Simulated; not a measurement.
The reference is ZnGeP₂ in the chalcopyrite structure (space group I-42d, No. 122; a = 5.424 Å, c = 10.710 Å). Axes: x, y, z lie along a, b, c of the conventional cell.

Level of theory: PBEsol/PAW, scalar-relativistic without spin-orbit coupling.

The change: tensor shear ε_xz = +1.20 % (engineering shear γ = 0.0240), atoms relaxed at fixed cell.

Question: Predict the stress tensor and what it implies for the stiffness.

Answer: Stress of the strained cell less that of the base (GPa, compression positive):
```
   0.03    0.00   -1.59
   0.00    0.00    0.00
  -1.59    0.00    0.03
```

Then −Δσ/γ with γ = 2ε = 0.0240 gives relaxed-ion elastic constants: C55 ≈ 66 GPa.

No phonon test of stability was made.
